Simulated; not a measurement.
Results of PBEsol (PAW) for ZrSeS (P3m1, No. 156; start mp-1215215).

Settings: plane-wave cutoff 520 eV, 12×12×6 k mesh (along the axes of the cell as run), Fermi–Dirac smearing 0.01 eV, scalar-relativistic PAW data made under PBE.

Cell (relaxed with PBE-D3(BJ)):

```yaml
crystal:
  lattice:
    - [3.68545, 0.00000, 0.00000]
    - [-1.84273, 3.19170, 0.00000]
    - [0.00000, 0.00000, 5.88674]
  atoms:
    - { symbol: Zr, position: [0.00000, 0.00000, 0.01359] }
    - { symbol: Se, position: [0.66667, 0.33333, 0.73379] }
    - { symbol: S, position: [0.33333, 0.66667, 0.25262] }
```

Give the computed band gap and smallest direct gap on the k points sampled.


* **band gap**: 0.35 eV
* **smallest direct gap on the k points sampled**: 1.16 eV

Note: cell and atoms aren't relaxed at this level (largest force 0.18 eV/Å, pressure -0.7 GPa); the layer spacing is that of PBE-D3(BJ), which includes dispersion.

Spin–orbit coupling is not included.

Computed values are for the static lattice.

Cost on a shared machine: around 30 core-seconds (rough).

A start named mp-… is a Materials Project structure, which can be a computed phase never made.

The program is a first-principles code.
